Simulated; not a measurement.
Starting structure for S on the 1x1 (001) (indexed on the two-atom tetragonal cell) surface of TiAl (cut with top plane Al), one in a 2x2 cell, started at the site 'hollow Al-Al-Al-Al over Ti at depth 1.9 Å'.

```xyz
21
Lattice="5.6510 0.0000 0.0000 0.0000 5.6510 0.0000 0.0000 0.0000 27.5000" Properties=species:S:1:pos:R:3 pbc="T T T"
Al     0.0000     0.0000     9.7846
Al     0.0000     2.8255     9.7846
Al     2.8255     0.0000     9.7846
Al     2.8255     2.8255     9.7846
Ti     1.4127     1.4127    11.6905
Ti     1.4127     4.2382    11.6905
Ti     4.2382     1.4127    11.6905
Ti     4.2382     4.2382    11.6905
Al     0.0000     0.0000    13.7500
Al     0.0000     2.8255    13.7500
Al     2.8255     0.0000    13.7500
Al     2.8255     2.8255    13.7500
Ti     1.4127     1.4127    15.8095
Ti     1.4127     4.2382    15.8095
Ti     4.2382     1.4127    15.8095
Ti     4.2382     4.2382    15.8095
Al     0.0000     0.0000    17.7154
Al     0.0000     2.8255    17.7154
Al     2.8255     0.0000    17.7154
Al     2.8255     2.8255    17.7154
S      1.4127     1.4127    18.8954
```

These are PBE (plane waves to 420 eV, PAW) values and carry that method's errors.

Set-up: 21 atoms, 7.9 Å thick at the start under the adsorbate (thin: gaps and levels are the slab's own); mesh 5x5x1; 0.1 eV smearing; dipole correction on; 8 atoms held, the rest relaxed; start symmetry kept, larger cells not searched; no spin, no spin-orbit, no U, no dispersion correction. Held atoms (counted from 1): 1, 2, 3, 4, 5, 6, 7, 8.

### Question
Which atoms move most when this structure relaxes, how far, and what energy is gained?

### Answer
the energy falls by 0.61 eV. At the end it is bonded to 4 Al. In PBE it is, or lies within 0.03 eV of, the lowest of the starts that converged. Moves over a fifth of the largest (Å, atoms counted from 1):

```csv
atom,Δx,Δy,Δz
S21,0.00,0.00,0.46
Ti13,0.00,0.00,-0.13
```

Path of the relaxation:

```tsv
step	E − E_final (eV)	largest force component (eV/Å)
1	0.610	2.491
2	0.292	1.530
3	0.066	0.442
4	0.028	0.500
5	0.003	0.155
7	0.000	0.002
```
